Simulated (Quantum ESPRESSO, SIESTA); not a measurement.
A SIESTA input for a self-consistent single point of a (001) slab of Al2Au (cut from a parent of space group no. 225; 6 atoms in the cell) (DFT, GGA PBE, numerical atomic orbitals DZP, PseudoDojo PBE standard norm-conserving potentials (rewritten from UPF to PSML)):

```
# files in the folder: Al.psml Au.psml (PseudoDojo PBE standard)
SystemName  Al2Au
SystemLabel Al2Au

NumberOfAtoms                6
NumberOfSpecies              2
%block ChemicalSpeciesLabel
  1 13 Al
  2 79 Au
%endblock ChemicalSpeciesLabel
LatticeConstant              1.0 Ang
%block LatticeVectors
     4.222166000    0.000000000    0.000000000
    -4.222166000    4.222166000    0.000000000
     0.000000000    0.000000000   20.503500000
%endblock LatticeVectors
AtomicCoordinatesFormat      Bohr
%block AtomicCoordinatesAndAtomicSpecies
     3.989368696    0.000000000   20.791529589  1
     0.000000000    3.989368696   20.791529589  1
     0.000000000    3.989368696   15.117797884  1
     3.989368696    0.000000000   15.117797884  1
     0.000000000    0.000000000   23.628201712  2
     3.989368696    3.989368696   17.954663737  2
%endblock AtomicCoordinatesAndAtomicSpecies

XC.functional                GGA
XC.authors                   PBE
PAO.BasisSize                DZP
PAO.EnergyShift              0.005 Ry
MeshCutoff                   300 Ry
%block kgrid.MonkhorstPack
   10   0   0  0.0
    0  10   0  0.0
    0   0   1  0.0
%endblock kgrid.MonkhorstPack
OccupationFunction           FD
ElectronicTemperature        0.1 eV

MaxSCFIterations             150
SCF.Mixer.Method             Broyden
SCF.Mixer.Weight             0.25
SCF.Mixer.History            8
SCF.DM.Tolerance             1.0E-05
Diag.ParallelOverK           true
WriteForces                  true
```

Problem. Translate this input to Quantum ESPRESSO.

Solution. This is the input that was run; spellings and numerical settings could be chosen otherwise.

```fortran
&control
  calculation = 'scf'
  prefix = 'scf'
  outdir = './tmp'
  pseudo_dir = './'
  tprnfor = .true.
  tstress = .true.
/
&system
  ibrav = 0
  nat = 6
  ntyp = 2
  ecutwfc = 40
  ecutrho = 320
  occupations = 'smearing'
  smearing = 'fd'
  degauss = 0.0073499
/
&electrons
  conv_thr = 1e-10
  mixing_beta = 0.3
  mixing_mode = 'local-TF'
/
ATOMIC_SPECIES
Al    26.9815  al_pbe_v1.uspp.F.UPF
Au   196.9666  au_pbe_v1.uspp.F.UPF
ATOMIC_POSITIONS alat
Al    0.5000000000    0.0000000000    2.6058671399
Al    0.0000000000    0.5000000000    2.6058671399
Al    0.0000000000    0.5000000000    1.8947606796
Al    0.5000000000    0.0000000000    1.8947606796
Au    0.0000000000    0.0000000000    2.9613960892
Au    0.5000000000    0.5000000000    2.2503139097
K_POINTS automatic
10 10 1  0 0 0
CELL_PARAMETERS angstrom
   4.2221660000     0.0000000000     0.0000000000
  -4.2221660000     4.2221660000     0.0000000000
   0.0000000000     0.0000000000    20.5035000000
```

Basis settings and potentials, where a program has them, do not carry over. This input uses DFT, PBE, plane waves, GBRV 1.5 ultrasoft (PBE) pseudopotentials.

The starting cell comes from a database of computed structures (which also holds hypothetical and non-ambient phases and stackings), without a prior relaxation at this level. The slab is cut from that crystal, and its faces are unrelaxed. Its lattice was rescaled in the plane by a random factor within 2.5 % of one.
